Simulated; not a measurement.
Take PbTiO$_{3}$ (space group P4mm, No. 99; a = 3.860 Å, c = 4.260 Å) as the base.

The other end (x = 1) is TiCO3 (space group P4mm, No. 99; a hypothetical phase, not in the database extracts checked): 11.84 Å³/atom, gap 0.78 eV; this end may not be an ambient phase.

Computed with PBEsol, no SOC.

Before the change:

| Property | Result |
|---|---|
| Band gap | 1.70 eV |
| Shortest interatomic distance | 176.2 pm |

Modification: a fraction x = 0.5 of the Pb sites is given to C, ordered in a cell of 10 atoms (starting symmetry I4mm) and fully relaxed.

Tabulated Pauling electronegativity and covalent radius: Pb 2.33, 1.46 Å; C 2.55, 0.76 Å.

Starting cell:

```yaml
crystal:
  lattice:
    - [-3.81653, -3.81653, 0.00000]
    - [-3.81653, 3.81653, 0.00000]
    - [3.81653, 0.00000, -4.21165]
  atoms:
    - { symbol: Ti, position: [0.26707, 0.76707, 0.53413] }
    - { symbol: Ti, position: [0.76707, 0.26707, 0.53413] }
    - { symbol: Pb, position: [0.99700, 0.99700, 0.99401] }
    - { symbol: C, position: [0.49700, 0.49700, 0.99401] }
    - { symbol: O, position: [0.06032, 0.56032, 0.12064] }
    - { symbol: O, position: [0.56032, 0.06032, 0.12064] }
    - { symbol: O, position: [0.56131, 0.56131, 0.62261] }
    - { symbol: O, position: [0.06131, 0.06131, 0.62261] }
    - { symbol: O, position: [0.56131, 0.06131, 0.62261] }
    - { symbol: O, position: [0.06131, 0.56131, 0.62261] }
```

### Question
Estimate the effect on the mixing energy.

### Answer
The mixing energy comes out as -109 meV/atom against PbTiO$_{3}$ and the hypothetical perovskite TiCO3. Both cells with carbon are held in their starting symmetry, with four O around each C at 1.79 Å (mixed cell) and 1.92 Å (TiCO3), far longer than the bonds of a carbonate group. The negative sign thus compares two strained structures and doesn't show that carbon dissolves in PbTiO$_{3}$.

### Question
What happens to the gap character?

### Answer
The gap character (in this cell's own zone, which can be folded) comes out as indirect, X → M.

### Question
Estimate the effect on the band gap.

### Answer
The band gap falls by 0.69 eV, from 1.70 eV to 1.01 eV.

### Question
How does this affect the shortest interatomic distance?

### Answer
The shortest interatomic distance shrinks by 5.5 pm (176.2 pm → 170.7 pm).

Each cell is one ordered arrangement of few atoms, which overstates ordering effects compared with a random alloy. Spin-orbit coupling, missing from the scalar runs, can matter with Pb. Stability against distortions was not tested. All final runs are without spin polarisation. Labels are those of the standard path for the cell's own space group.
